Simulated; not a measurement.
**Effective masses and thermopower of AlP under load (space group R3m)**

Given:

```yaml
crystal:
  lattice:
    - [0.02737, 2.75990, 2.75990]
    - [2.75990, 0.02737, 2.75990]
    - [2.75990, 2.75990, 0.02737]
  atoms:
    - { symbol: Al, position: [0.99932, 0.99932, 0.99932] }
    - { symbol: P, position: [0.75068, 0.75068, 0.75068] }
```

These are r2SCAN with spin-orbit coupling, rigid bands (plane waves, PAW) values and carry that method's errors. Condition of this run: uniaxial stress along [111] of -2 GPa (compression positive) (the target of the relaxation). Geometry: cell and atoms relaxed with r2SCAN, then loaded as said.

```
Quantity                                                                                                                                                      Result
---------------------------------------------------------------------------------------------------------------------------------------  ---------------------------
band gap                                                                                                                                                     1.87 eV
electron conductivity mass (300 K, dilute)                                                                                                                   0.34 mₑ
hole conductivity mass (300 K, dilute)                                                                                                                       0.63 mₑ
effective density of states N_c (300 K)                                                                                                                  1.8e19 cm⁻³
effective density of states N_v (300 K)                                                                                                                  3.1e19 cm⁻³
density-of-states mass, electrons                                                                                                                            0.79 mₑ
density-of-states mass, holes                                                                                                                                1.15 mₑ
Seebeck coefficient, n-type 1e19 cm⁻³, 300 K                                                                                                               -265 μV/K
best n-type power factor at 300 K for τ = 10 fs (best axis; densities from 1e16 to 1e21 cm⁻³ tried, whether or not they can be reached)  8.0 μW/(cm·K²) at 1e20 cm⁻³
Seebeck coefficient, p-type 1e19 cm⁻³, 300 K                                                                                                                361 μV/K
```

Rigid bands; masses and Seebeck coefficients take one relaxation time τ for all states and one kind of carrier; polarons and phonon drag are left out.
